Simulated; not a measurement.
A structure of tetragonal ZrO2 (1 0 0) on diamond (1 1 0) (film strained to the substrate, faces as cut) off equilibrium:

```yaml
crystal:
  lattice:
    - [5.05093, 0.00000, 0.02122]
    - [0.00000, 3.57155, 0.02071]
    - [0.97115, 1.66488, 32.22307]
  atoms:
    - { symbol: C, position: [0.11769, 0.47814, 0.08446] }
    - { symbol: C, position: [0.61765, 0.47828, 0.08443] }
    - { symbol: C, position: [0.36759, 0.23197, 0.08448] }
    - { symbol: C, position: [0.86774, 0.23191, 0.08447] }
    - { symbol: C, position: [0.37568, 0.97098, 0.04893] }
    - { symbol: C, position: [0.87507, 0.97094, 0.04894] }
    - { symbol: C, position: [0.62548, 0.77585, 0.04897] }
    - { symbol: C, position: [0.12532, 0.77565, 0.04892] }
    - { symbol: C, position: [0.60062, 0.43895, 0.16387] }
    - { symbol: C, position: [0.10062, 0.43892, 0.16386] }
    - { symbol: C, position: [0.85062, 0.18848, 0.16386] }
    - { symbol: C, position: [0.35063, 0.18849, 0.16386] }
    - { symbol: C, position: [0.85897, 0.96077, 0.12471] }
    - { symbol: C, position: [0.35908, 0.96080, 0.12471] }
    - { symbol: C, position: [0.10901, 0.70730, 0.12471] }
    - { symbol: C, position: [0.60903, 0.70733, 0.12473] }
    - { symbol: C, position: [0.08387, 0.39794, 0.24205] }
    - { symbol: C, position: [0.58388, 0.39795, 0.24206] }
    - { symbol: C, position: [0.33388, 0.14805, 0.24205] }
    - { symbol: C, position: [0.83387, 0.14804, 0.24206] }
    - { symbol: C, position: [0.34224, 0.91823, 0.20296] }
    - { symbol: C, position: [0.84224, 0.91824, 0.20296] }
    - { symbol: C, position: [0.59224, 0.66852, 0.20296] }
    - { symbol: C, position: [0.09224, 0.66852, 0.20296] }
    - { symbol: C, position: [0.56714, 0.35682, 0.32028] }
    - { symbol: C, position: [0.06711, 0.35682, 0.32027] }
    - { symbol: C, position: [0.81711, 0.10707, 0.32030] }
    - { symbol: C, position: [0.31713, 0.10713, 0.32026] }
    - { symbol: C, position: [0.82549, 0.87748, 0.28118] }
    - { symbol: C, position: [0.32551, 0.87747, 0.28116] }
    - { symbol: C, position: [0.07549, 0.62757, 0.28117] }
    - { symbol: C, position: [0.57551, 0.62757, 0.28118] }
    - { symbol: C, position: [0.05014, 0.31696, 0.39856] }
    - { symbol: C, position: [0.55035, 0.31697, 0.39860] }
    - { symbol: C, position: [0.30028, 0.06404, 0.39849] }
    - { symbol: C, position: [0.80026, 0.06354, 0.39869] }
    - { symbol: C, position: [0.30872, 0.83656, 0.35934] }
    - { symbol: C, position: [0.80871, 0.83645, 0.35941] }
    - { symbol: C, position: [0.55874, 0.58605, 0.35940] }
    - { symbol: C, position: [0.05867, 0.58597, 0.35938] }
    - { symbol: C, position: [0.53256, 0.24882, 0.47447] }
    - { symbol: C, position: [0.03575, 0.24754, 0.47413] }
    - { symbol: C, position: [0.78400, 0.04897, 0.47510] }
    - { symbol: C, position: [0.28270, 0.05298, 0.47403] }
    - { symbol: C, position: [0.79159, 0.79304, 0.43886] }
    - { symbol: C, position: [0.29150, 0.79237, 0.43865] }
    - { symbol: C, position: [0.04143, 0.54527, 0.43876] }
    - { symbol: C, position: [0.54166, 0.54501, 0.43873] }
    - { symbol: Zr, position: [0.66735, 0.05102, 0.55479] }
    - { symbol: Zr, position: [0.16046, 0.52693, 0.60077] }
    - { symbol: O, position: [0.43823, 0.55823, 0.54906] }
    - { symbol: O, position: [0.92355, 0.55551, 0.54968] }
    - { symbol: O, position: [0.39643, 0.02359, 0.60762] }
    - { symbol: O, position: [0.89248, 0.02309, 0.60758] }
    - { symbol: Zr, position: [0.68261, 0.98866, 0.66736] }
    - { symbol: Zr, position: [0.17042, 0.45968, 0.72078] }
    - { symbol: O, position: [0.47170, 0.48910, 0.66716] }
    - { symbol: O, position: [0.97651, 0.49169, 0.66393] }
    - { symbol: O, position: [0.38730, 0.95829, 0.72388] }
    - { symbol: O, position: [0.88300, 0.95891, 0.72314] }
    - { symbol: Zr, position: [0.66497, 0.92658, 0.78220] }
    - { symbol: Zr, position: [0.15394, 0.39857, 0.83523] }
    - { symbol: O, position: [0.44789, 0.42720, 0.78122] }
    - { symbol: O, position: [0.95142, 0.42798, 0.78011] }
    - { symbol: O, position: [0.36283, 0.89723, 0.83772] }
    - { symbol: O, position: [0.85811, 0.89595, 0.83964] }
    - { symbol: Zr, position: [0.68329, 0.86209, 0.90322] }
    - { symbol: Zr, position: [0.17843, 0.33857, 0.94734] }
    - { symbol: O, position: [0.44879, 0.36545, 0.89682] }
    - { symbol: O, position: [0.95085, 0.36590, 0.89597] }
    - { symbol: O, position: [0.40508, 0.83431, 0.95588] }
    - { symbol: O, position: [0.92085, 0.83505, 0.95457] }
```

All values below come from PBE (plane waves to 420 eV, PAW). Spin–orbit coupling is left out; the runs are not spin-polarised. Its k-point mesh 5×7×1, Fermi–Dirac width 0.05 eV.

Problem. What forces act on the atoms (eV/Å, in the order given), and what is the pressure?

Solution. 
```tsv
atom	Fx	Fy	Fz
C1	-0.008	-1.290	-0.565
C2	0.028	-1.325	-0.647
C3	0.066	1.228	-0.598
C4	-0.057	1.248	-0.612
C5	-0.126	0.109	0.720
C6	0.041	0.047	0.800
C7	0.015	0.118	1.165
C8	0.057	-0.095	0.963
C9	0.001	-0.210	-0.122
C10	0.002	-0.198	-0.110
C11	0.001	0.203	-0.112
C12	0.000	0.197	-0.110
C13	0.008	-0.630	-0.199
C14	-0.007	-0.618	-0.189
C15	0.004	0.618	-0.187
C16	0.002	0.654	-0.202
C17	0.000	-0.014	0.007
C18	0.000	-0.016	0.005
C19	-0.001	0.005	0.001
C20	0.000	0.008	-0.001
C21	0.002	-0.033	-0.002
C22	0.000	-0.037	-0.001
C23	0.001	0.034	-0.002
C24	0.001	0.029	-0.004
C25	0.000	-0.052	0.020
C26	-0.001	-0.053	0.019
C27	-0.002	0.024	0.002
C28	-0.003	0.025	0.002
C29	0.000	-0.014	0.002
C30	0.000	-0.011	0.005
C31	0.000	0.009	0.002
C32	-0.001	0.011	0.001
C33	0.012	-0.694	0.140
C34	-0.019	-0.684	0.175
C35	-0.015	0.614	0.168
C36	0.002	0.561	0.157
C37	0.000	-0.200	0.153
C38	-0.004	-0.176	0.127
C39	0.005	0.207	0.143
C40	-0.010	0.222	0.153
C41	0.336	-0.218	-1.464
C42	-0.533	0.000	-1.217
C43	-0.317	0.230	-0.479
C44	0.411	-0.029	-0.756
C45	0.039	-1.372	0.496
C46	-0.079	-1.307	0.560
C47	0.141	1.450	0.670
C48	-0.162	1.616	0.872
Zr49	-0.013	0.015	1.238
Zr50	0.027	0.010	0.515
O51	-0.041	-0.006	-0.151
O52	0.210	-0.175	-0.137
O53	-0.187	-0.018	-0.499
O54	0.041	-0.037	-0.433
Zr55	-0.244	0.004	0.440
Zr56	0.212	0.015	-0.044
O57	0.242	0.003	0.051
O58	0.034	0.005	-0.052
O59	-0.171	0.002	-0.122
O60	-0.036	0.006	-0.161
Zr61	-0.251	0.001	0.285
Zr62	0.251	0.006	-0.320
O63	0.164	0.007	-0.015
O64	0.073	0.005	0.043
O65	-0.247	0.003	-0.152
O66	-0.029	0.003	-0.055
Zr67	-0.039	-0.009	-0.165
Zr68	0.094	-0.006	-0.698
O69	0.112	-0.001	0.466
O70	0.024	0.004	0.366
O71	0.051	-0.019	-0.156
O72	-0.104	-0.006	-0.193
```

Pressure: 1.15 GPa.
